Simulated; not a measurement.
The parent structure is Se (space group P3_121, No. 152; made of chains).

```
CELL_PARAMETERS angstrom
      4.03907     0.00000     0.00000
     -2.01954     3.49794     0.00000
      0.00000     0.00000     5.12041
ATOMIC_POSITIONS crystal
  Se 0.24866 0.24866 0.50000
  Se 0.75134 0.00000 0.83333
  Se 0.00000 0.75134 0.16667
```

Cartesian axes are those of the cell as printed.

All numbers come from plane-wave PAW DFT at the PBEsol level (unnamed code 420 eV), without spin-orbit coupling, earlier PAW set.

For the base:

```
Item                   Value
-------------------  -------
Smallest direct gap  0.45 eV
```

One thing is altered: a pure shear with ε_xy = ε_yx = -0.0302, atoms relaxed at fixed cell.

Problem. Estimate the effect on the stress.

Solution. The stress (xx, yy, zz, yz, xz, xy; compression positive) is (0.19, 0.16, 0.13, -0.11, -0.74, 0.78) GPa.

Problem. How does this affect the largest internal atomic displacement?

Solution. The largest internal atomic displacement amounts to 0.032 Å.

The parent cell is relaxed to near-zero stress; only the altered cell carries an imposed strain. No phonon test of stability was made. No dispersion term is included in the PBEsol runs.
